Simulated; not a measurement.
Band offset of GaP/GaAs (110) on GaP by the potential line-up, from a (110) superlattice of 4 layers of GaP and 16 of GaAs (both in the zinc blende type), in-plane lattice that of GaP; the cell holds Ga20P4As16. Offsets are the edge of GaAs less that of GaP.

Methods: PBE (plane waves to 420 eV, PAW); HSE06 (plane waves to 420 eV, PAW). Geometries and values that name no level are of the first. No spin–orbit coupling; PBE gaps are too small against experiment. Its k-point mesh 8×6×1, Fermi–Dirac width 0.01 eV. HSE06 ran on meshes of its own (5×4×5); its edges and gaps are taken over the mesh and over extra points off it, mostly where PBE has its edges.

| quantity (eV) | GaP | GaAs |
|---|---|---|
| valence edge over the bulk's mean potential (HSE06) | 2.932 | 1.831 |
| conduction edge over the same (HSE06) | 5.257 | 2.988 |

In the superlattice the mean electrostatic potential energy in GaAs lies +1.830 eV against that in GaP (PBE).

### Question
Work out the offsets and the type of alignment.

### Answer
Valence: 1.831 − (2.932) + (+1.830) = +0.729 eV. Conduction: 2.988 − (5.257) + (+1.830) = -0.439 eV. The junction is type I (straddling).
